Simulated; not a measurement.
We look at the energy change from cell B to cell A (3 Zn replaced by Mg). Reaction: cell B + 3 Mg (hcp) → cell A + 3 Zn (hcp). A negative value means that the right-hand side lies lower.

Cell A: a periodic stack of composition Mg3Ga6N6O3, 5.00 g/cm³, strained in plane, with a, b and their angle held at those of GaN (wurtzite, P6₃mc); spin state with PBE: run without spin, k-point mesh 17×17×2.
```
CELL_PARAMETERS angstrom
      3.21837     0.00000     0.00000
     -1.60919     2.78719     0.00000
      0.00000     0.00000    23.06904
ATOMIC_POSITIONS crystal
  Mg 0.33333 0.66667 0.01215
  O  0.00000 0.00000 0.05479
  Mg 0.66667 0.33333 0.11700
  O  0.33333 0.66667 0.15958
  Mg 0.00000 0.00000 0.22226
  O  0.66667 0.33333 0.26012
  Ga 0.66667 0.33333 0.34128
  N  0.00000 0.00000 0.36947
  Ga 0.00000 0.00000 0.45451
  N  0.66667 0.33333 0.48330
  Ga 0.66667 0.33333 0.56830
  N  0.00000 0.00000 0.59707
  Ga 0.00000 0.00000 0.68208
  N  0.66667 0.33333 0.71085
  Ga 0.66667 0.33333 0.79587
  N  0.00000 0.00000 0.82447
  Ga 0.00000 0.00000 0.90941
  N  0.66667 0.33333 0.94254
```

Cell B: a periodic stack of composition Zn3Ga6N6O3, 5.98 g/cm³, strained in plane, with a, b and their angle held at those of GaN (wurtzite, P6₃mc); spin state with PBE: run without spin, k-point mesh 17×17×2.
```xyz
18
Lattice="3.2184 0.0000 0.0000 -1.6092 2.7872 0.0000 0.0000 0.0000 23.1108" Properties=species:S:1:pos:R:3 pbc="T T T"
Zn     0.0000     1.8581     0.3217
O      0.0000     0.0000     1.2772
Zn     1.6092     0.9291     2.7585
O      0.0000     1.8581     3.7112
Zn     0.0000     0.0000     5.1938
O      1.6092     0.9291     6.0627
Ga     1.6092     0.9291     7.9570
N      0.0000     0.0000     8.5862
Ga     0.0000     0.0000    10.5646
N      1.6092     0.9291    11.2077
Ga     1.6092     0.9291    13.1853
N      0.0000     0.0000    13.8278
Ga     0.0000     0.0000    15.8058
N      1.6092     0.9291    16.4481
Ga     1.6092     0.9291    18.4268
N      0.0000     0.0000    19.0646
Ga     0.0000     0.0000    21.0452
N      1.6092     0.9291    21.7548
```

Reference: Zn (hcp, P6₃/mmc), 2 atoms in the cell, k-point mesh 30×30×12 on the run's own vectors. Conventional cell: a = b = 2.6474 Å, c = 5.0189 Å, α = β = 90.00°, γ = 120.00°.

Reference: Mg (hcp, P6₃/mmc), 2 atoms in the cell, k-point mesh 24×24×12 on the run's own vectors. Conventional cell: a = b = 3.195 Å, c = 5.197 Å, α = β = 90.00°, γ = 120.00°.

Plane-wave PAW calculations with the program, its default PAW set, cutoff 420 eV, 500 eV for r2SCAN. The structures are at rest with PBE, within the held lattices; other levels are single points on them. Neutral cells; Fermi-Dirac smearing of at most 0.10 eV in the solids, energies taken to zero width. The lattices are those relaxed with PBE or held as stated, so at other levels the solids can be strained, which adds to the spread. A dispersion term (D3(BJ), or D4 for r2SCAN) was computed beside these levels and is taken off wherever the name lacks it. Static lattices, no vibrational contributions. Cells are local rest points, mostly with their start's symmetry. No correction for cell size. Cell A has symmetry P3m1 and got no random move, so less symmetric positions, which may lie lower, weren't tried. Cell B has symmetry P3m1 and got no random move, so less symmetric positions, which may lie lower, weren't tried.

**Question.** Estimate the value that PBE returns for this input.

**Answer.** -7.94 eV, for cell B + 3 Mg (hcp) → cell A + 3 Zn (hcp).

**Question.** What do the other levels give, and how wide is the spread?

**Answer.** 
| Level | value (eV) | less PBE |
|---|---|---|
| r2SCAN | -8.07 | -0.13 |

The levels span 0.13 eV, from r2SCAN (-8.07) to PBE (-7.94).
